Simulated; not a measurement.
The starting structures come from a database of crystals and need not be the phases stable at ambient conditions.

Here is the system:

```
Ga2AsP
1.0
    3.93022     0.00000     0.00000
    1.96511     3.40367     0.00000
    1.96511     1.13456     6.41726
Ga P As
2 1 1
Direct
  0.99756   0.99756   0.00733
  0.50249   0.50249   0.49252
  0.62502   0.62502   0.12493
  0.12493   0.12493   0.62521
```

Space group of this cell: R3m. The cell is taken as given.

These are r2SCAN (plane waves, PAW) values and carry that method's errors.

The current runs along the normal of the first two printed vectors; no spin-orbit coupling. Scaled by the factor s: the length along the current (ions clamped). Meshes 10×10×10 and 12×12 across the current in all rows.

| s | mean pressure (GPa) | slowest mid-gap decay constant κ (1/Å) |
|---|---|---|
| 0.97 | 2.8 | 0.102 |
| 1.00 | 0.0 | 0.090 |
| 1.03 | -2.1 | ? |

Question: Take the slope of the slowest mid-gap decay constant κ against ln s from the two given rows, extrapolate to s = 1.03, and say what the run there gives.

Answer: Slope = (0.102 − 0.090) / ln 0.97 = -0.394 1/Å. The line gives 0.090 + (-0.394) × ln 1.03 = 0.078 1/Å. The run gives 0.075 1/Å, 0.003 1/Å under the line, 29 % of the predicted step.
